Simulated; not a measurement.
# SnO, thickness series

The parent structure is SnO in the litharge type structure (space group P4/nmm, No. 129; a = 3.770 Å, c = 4.560 Å; layered, stacked along the Cartesian z axis).

Free-standing slabs (4 atom(s) a layer) normal to the stacking axis with 15 Å of vacuum; in-plane cell relaxed.

Computed with plane-wave PAW DFT at the PBEsol-D3(BJ) level (unnamed code 420 eV), no spin-orbit coupling.

Slabs:
(a) 1 layer
(b) 2 layers
(c) 3 layers

**Question.** Roughly how thick is each relaxed slab, measured between the outermost nuclei?

**Answer.** (a) 1 layer (2.36 Å), (b) 2 layers (6.97 Å), (c) 3 layers (11.53 Å)

Stability against distortions was not tested. All final runs are without spin polarisation.
